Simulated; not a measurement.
Consider ZrS$_{2}$ in the CdI2 type structure (space group P-3m1, No. 164; a = 3.674 Å, c = 5.860 Å; layered, stacked along the Cartesian z axis). Axes: x lies along a and z along c of the hexagonal cell.

Level of theory: plane-wave PAW DFT at the r2SCAN+rVV10 level (unnamed code 500 eV), no spin-orbit coupling.

Modification: the cell is scaled by 0.9808 in all directions; the atoms relax in the strained cell.

Question: Predict the stress tensor and what it implies for the stiffness.

Answer: Stress of the strained cell less that of the base (GPa, compression positive):
```
   3.85    0.00    0.00
   0.00    3.85    0.00
   0.00    0.00    1.37
```

Then B = −ΔP/(ΔV/V₀) with ΔV/V₀ = -0.0565 gives secant stiffness values (nonlinear terms included at this strain): B (at held cell shape, above the free-shape value) ≈ 53 GPa.

As a check, the harmonic strain energy −½ V₀ Δσ:ε is 12 meV/atom; the computed energy rise is 12 meV/atom.

No phonon test of stability was made.
